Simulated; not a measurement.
zinc-blende BP, cell B32P32, at 300 K and a fixed volume of 11.76 Å³/atom (total pressure 2.6 GPa in the classical run, on this k-sampling). The numbers are results of PBE (plane waves, PAW), not measurements. k-points: Γ only. The nuclei were sampled twice by Langevin dynamics: as classical particles (2.6 ps), and as quantum particles by path-integral MD with a ring of 6 beads (0.7 ps). The classical run's thermal shifts were scaled from its mean of 299 K to the target. k_BT = 25.9 meV.

### Question
Are classical nuclei good enough here for the energy, the pressure and the atoms' spread?

### Answer
The quantum kinetic energy is 1.55 times 3k_BT/2; the total energy differs by +42 ± 2 meV/atom and the pressure by +0.61 ± 0.03 GPa. U_iso of B goes from 0.0023 Å² to 0.0033 Å²; U_iso of P goes from 0.0020 Å² to 0.0024 Å². Classical nuclei miss much here.
